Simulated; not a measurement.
# Response to strain in KTaO3

The reference is KTaO$_{3}$ in the cubic perovskite structure (space group Pm-3m, No. 221; a = 3.985 Å). Axes: x, y, z lie along the cube axes.

Strains are applied to the cell and the out-of-plane vector relaxes. Symmetry (P4/mmm under strain) holds all atoms on their centrosymmetric sites, so the polar distortion that compressive biaxial strain favours in KTaO$_{3}$ is left out.

All numbers come from PBEsol (PAW, without spin-orbit coupling).

Notes on the quantities. pressure: mean of the normal stresses, compression positive.

| change | out-of-plane strain | band gap | pressure |
|---|---|---|---|
| base | – | 2.14 eV | 0.00 GPa |
| biaxial strain −3.00 %, plane normal [001], relaxed out of plane | +1.11 % | 2.19 eV | 12.05 GPa |
| biaxial strain −2.40 %, plane normal [001], relaxed out of plane | ___ | ___ | ___ |
| biaxial strain −1.20 %, plane normal [001], relaxed out of plane | +0.42 % | 2.16 eV | 4.33 GPa |
| biaxial strain −0.60 %, plane normal [001], relaxed out of plane | +0.21 % | 2.15 eV | 2.09 GPa |

### Question
What belongs in the blanks?

### Answer

- biaxial strain −2.40 %, plane normal [001], relaxed out of plane, out-of-plane strain: +0.87 %
- biaxial strain −2.40 %, plane normal [001], relaxed out of plane, band gap: 2.18 eV
- biaxial strain −2.40 %, plane normal [001], relaxed out of plane, pressure: 9.30 GPa

Spin-orbit coupling, missing from the scalar runs, can matter with Ta. Whether these cells are dynamically stable was not tested.
